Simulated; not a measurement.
# Si vacancy + 2 H in silicon

These are PBE, PAW (plane waves to 420 eV) values and carry that method's errors. Cell: 64 sites, 2×2×2; final energies on a 2×2×2 shifted mesh. Sites at the start: the Si site; 2 H on the vacancy's neighbours. Charged cells carry a point-charge image correction with potential alignment at far atoms. Dielectric constants: PBE linear response of the host. Host gap at this level: 0.61 eV. Finite-size and sampling errors can reach tenths of an eV here. PBE underestimates the host's gap, which shifts levels and can delocalise carriers. Spin–orbit coupling is left out. Each state is the lowest found from its start.

Formation energies E_f are given with the Fermi level at the valence-band maximum. Chemical conditions: host crystal and elements as references (Δμ(Si) = 0.00 eV, Δμ(H) = 0.00 eV; H taken from its element, since no compound that bounds it was computed at this level; only phases computed here count, gases as isolated molecules at 0 K). Reference phases: H: H2 molecule in a box, Si: silicon.

```
charge         moment (μB)  largest move off a lattice site (Å)  image correction with alignment (eV)  E_f, host crystal and elements as references (eV)
------  ------------------  -----------------------------------  ------------------------------------  -------------------------------------------------
+1†               quenched                                 0.16                                 -0.05                                                  –
0†      not spin-polarised                                 0.35                                  0.00                                               2.41
−1†               quenched                                 0.30                                  0.27                                                  –
−2†     not spin-polarised                                 0.30                                  0.76                                                  –
```

† Not settled in this cell, so no level is given: charge +1: a level filled in part, carriers not clearly localised, level within 0.1 eV of a band edge or past it; charge 0: no spin-polarised start tried; charge −1: a level filled in part, carriers not clearly localised; charge −2: a level filled in part, carriers not clearly localised, level within 0.1 eV of a band edge or past it.

Starting moments that weren't kept: charge +1 began with 1 μB and ended with 0.0; charge −1 began with 1 μB and ended with 0.0.

Flagged in the runs: a strain field that reaches the edge of the cell.
